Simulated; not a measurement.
A geometry from early in the relaxation of the (210) surface of 3C silicon carbide in its 1x1 cell (cut with top plane Si, bottom plane Si), relaxed from an ideal cut (the real face may reconstruct), outermost plane spacing 0.49 Å in the ideal cut (one of several cuts of this face), with 1 Si a cell over the bulk's ratio.

```yaml
crystal:
  lattice:
    - [4.38000, 0.00000, 0.00000]
    - [-2.19000, 4.89699, 0.00000]
    - [0.00000, 0.00000, 27.00000]
  atoms:
    - { symbol: Si, position: [0.32285, 0.57918, 0.30345] }
    - { symbol: C, position: [0.68918, 0.90257, 0.31934] }
    - { symbol: Si, position: [0.59682, 0.20139, 0.33738] }
    - { symbol: C, position: [0.99656, 0.50214, 0.35467] }
    - { symbol: Si, position: [0.89907, 0.80460, 0.37192] }
    - { symbol: C, position: [0.29616, 0.10149, 0.39152] }
    - { symbol: Si, position: [0.19827, 0.40180, 0.40912] }
    - { symbol: C, position: [0.60068, 0.70101, 0.42707] }
    - { symbol: Si, position: [0.49981, 0.00040, 0.44539] }
    - { symbol: C, position: [0.89933, 0.30059, 0.46370] }
    - { symbol: Si, position: [0.79915, 0.60037, 0.48177] }
    - { symbol: C, position: [0.19991, 0.90000, 0.50000] }
    - { symbol: Si, position: [0.09881, 0.19965, 0.51822] }
    - { symbol: C, position: [0.49878, 0.49943, 0.53630] }
    - { symbol: Si, position: [0.39944, 0.79960, 0.55461] }
    - { symbol: C, position: [0.79972, 0.09902, 0.57294] }
    - { symbol: Si, position: [0.69652, 0.39822, 0.59087] }
    - { symbol: C, position: [0.09470, 0.69854, 0.60849] }
    - { symbol: Si, position: [0.99455, 0.99544, 0.62808] }
    - { symbol: C, position: [0.39453, 0.29784, 0.64532] }
    - { symbol: Si, position: [0.29550, 0.59856, 0.66262] }
    - { symbol: C, position: [0.68648, 0.89748, 0.68064] }
    - { symbol: Si, position: [0.64320, 0.22067, 0.69659] }
```

Slab: 23 atoms, C11Si12, 10.8 Å thick at the start; k 7x5x1, smearing 0.025 eV, dipole-corrected; one frame; symmetry of the start imposed; no spin, no spin-orbit, no U.

Which of the free atoms feel forces over three tenths of the largest in PBE, and what are they?



| atom | Fx (eV/Å) | Fy | Fz |
|---|---|---|---|
| Si23 | 1.78 | -0.07 | -1.29 |
| Si1 | 1.77 | 0.08 | 1.29 |
| C2 | -1.21 | -0.54 | -0.02 |
| C22 | -1.21 | 0.54 | 0.02 |
| C20 | -0.41 | -0.05 | 0.59 |
| C4 | -0.40 | 0.05 | -0.59 |
| Si5 | 0.07 | 0.24 | -0.66 |
| Si19 | 0.06 | -0.24 | 0.66 |
